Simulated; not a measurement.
The reference is Ce in the fcc (Cu type) structure (space group Fm-3m, No. 225).

```xyz
1
Lattice="0.0000 2.3320 2.3320 2.3320 0.0000 2.3320 2.3320 2.3320 0.0000" Properties=species:S:1:pos:R:3 pbc="T T T"
Ce     0.0000     0.0000     0.0000
```

The values are results of r2SCAN (plane waves to 500 eV, PAW, no spin-orbit coupling), not measurements.

Before the change:

- Volume per atom: 25.36 Å³

Perturbation: every Ce is replaced by La; the structure is relaxed again.

Tabulated Pauling electronegativity and covalent radius: Ce 1.12, 2.04 Å; La 1.10, 2.07 Å.

Problem. What does the calculation give for the volume per atom after the change?

Solution. The volume per atom rises by 11.631 Å³ (25.36 Å³ → 37.00 Å³).

The 4f electrons are in the valence with no U and their state was not checked, so volumes and moments can be off. Stability against distortions was not tested. Seeded moments were not kept for the base. The final runs are not spin-polarised. This is not the structure that La has at room temperature and ambient pressure.

The program is a first-principles code.
